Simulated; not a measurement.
# A computed series for CaMnF6: magnetic orders

The parent structure is CaMnF$_{6}$ (space group R-3, No. 148; ferromagnetic; a cell from a computed database, its experimental status unchecked).

```
CELL_PARAMETERS angstrom
      2.67963     1.54708     4.69476
     -2.67963     1.54708     4.69476
      0.00000    -3.09417     4.69476
ATOMIC_POSITIONS crystal
  Ca 0.50000 0.50000 0.50000
  Mn 0.00000 0.00000 0.00000
  F  0.89127 0.21724 0.66780
  F  0.10873 0.78276 0.33220
  F  0.66780 0.89127 0.21724
  F  0.33220 0.10873 0.78276
  F  0.21724 0.66780 0.89127
  F  0.78276 0.33220 0.10873
```

Each order is relaxed in cell and atoms; arrows give the starting signs on the magnetic atoms.

Level of theory: PBEsol+U (U_eff on d states: Mn 3.90 eV), spin-orbit coupling left out.

### Question
Only one of these has no band gap. Which?
(A) ↑↓ start, q = (0, 0, 1/2), 16 atoms
(B) non-magnetic
(C) ↑↓ start, q = (1/2, 1/2, 1/2), 16 atoms

### Answer
B, non-magnetic. Computed: ↑↓ start, q = (0, 0, 1/2), 16 atoms: 3.32 eV; non-magnetic: zero; ↑↓ start, q = (1/2, 1/2, 1/2), 16 atoms: 3.36 eV

The magnetic state is the one reached from the starting moments; the real material's order can differ, and small cells can't hold many antiferromagnetic ones. Stability against distortions was not tested. A gap here joins edges of opposite spin (a spin-flip gap). Spin-polarised in the final run: ↑↓ start, q = (0, 0, 1/2), 16 atoms, base and ↑↓ start, q = (1/2, 1/2, 1/2), 16 atoms; the other runs are not. CaMnF6 has a high density of states at the Fermi level and may be magnetic at this level. The U values are a database's picks, fitted on other projectors than the ortho-atomic ones used here.
